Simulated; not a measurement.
The reference is AlN in the zinc blende structure (space group F-43m, No. 216; a = 4.403 Å). Axes: x, y, z lie along the cube axes.

All numbers come from PBE/PAW, no SOC.

Strains are applied to the cell and any free atomic positions relax; under biaxial strain the out-of-plane vector relaxes too.

One change was made to it. Results:

The valence-band top at Γ (three highest levels, from the VBM) becomes 0.00, -0.09, -0.09 eV (base: 0.00, 0.00, 0.00 eV); the valley order (the lowest conduction-band minima on the path, energy above the VBM, named in the base's zone) becomes X along [001] 3.24 eV; Γ 3.80 eV (base: X along ⟨100⟩ 3.31 eV; Γ 3.98 eV); the pressure (mean of the normal stresses, compression positive) goes from zero to -2.56 GPa.

### Question
What was done to the base?
A) biaxial strain −2.08 %, plane normal [111], relaxed out of plane
B) biaxial strain +0.42 %, plane normal [111], relaxed out of plane
C) biaxial strain +0.83 %, plane normal [111], relaxed out of plane

### Answer
C, biaxial strain +0.83 %, plane normal [111], relaxed out of plane. For comparison, the valley order in the other runs: biaxial strain +0.42 %, plane normal [111], relaxed out of plane gives X along [001] 3.28 eV; Γ 3.88 eV; biaxial strain −2.08 %, plane normal [111], relaxed out of plane gives X along [100] 3.23 eV; Γ 4.17 eV.

The levels and masses belong to the bands next to the band gap. Whether these cells are dynamically stable was not tested. This is not the structure that AlN has at room temperature and ambient pressure.
